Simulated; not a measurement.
Results of r²SCAN (PAW) for rock-salt VN (cubic form, which distorts at low temperature).

Settings: plane-wave cutoff 600 eV, 28×28×28 k mesh, Fermi–Dirac smearing 0.043 eV (set by the program), no spin polarisation, scalar-relativistic PAW data made under PBE.

The cell has the measured lattice: a = 4.1350 Å, b = 4.1350 Å, c = 4.1350 Å, α = 90.00°, β = 90.00°, γ = 90.00°.

Q: What does this level give for the Poisson ratio, Voigt–Reuss–Hill bulk modulus, elastic constant C11, Young modulus, polycrystal shear modulus (Hill average), elastic constant C12 and elastic constant C44?

A: 
* **Poisson ratio**: 0.271
* **Voigt–Reuss–Hill bulk modulus**: 301 GPa
* **elastic constant C11**: 582 GPa
* **Young modulus**: 414 GPa
* **polycrystal shear modulus (Hill average)**: 163 GPa
* **elastic constant C12**: 160 GPa
* **elastic constant C44**: 137 GPa

Measured, for comparison: elastic constant C11 533 GPa, elastic constant C12 135 GPa, elastic constant C44 133 GPa (temperature not stated, no zero-point or thermal correction, single-crystal film on MgO(001), surface acoustic waves; as tabulated in Holec et al. (2012), arXiv:1111.2737). Computed (rounded) less measured: elastic constant C11 +9 %, elastic constant C12 +19 %, elastic constant C44 +3 %.

Note: symmetry holds this phase in the static calculation, where it need not be a minimum; the cell isn't this level's own, so it is under about 8 GPa of tension, which shifts the elastic constants.

Elastic constants are with the ions relaxed.

Computed values are for the static lattice.

The program is an electronic-structure code.
